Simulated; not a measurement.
Rock-salt LaN was calculated with r²SCAN (plane waves, PAW).

Numerical settings: plane-wave cutoff 560 eV, 12×12×12 k mesh, Fermi–Dirac smearing 0.01 eV, scalar-relativistic PAW data made under PBE.

Computed at the level's own relaxed cell.

What does this level give for the pressure derivative B′ of the bulk modulus, band gap, equilibrium volume per atom and Γ–Γ gap?


- pressure derivative B′ of the bulk modulus = 3.9
- band gap = 0.21 eV
- equilibrium volume per atom = 18.66 Å³/atom
- Γ–Γ gap = 3.53 eV

Spin–orbit coupling is not included; it can close the smallest gap of 0.21 eV.

Cost on a shared machine: very roughly 80 core-seconds.

The program is an electronic-structure code.
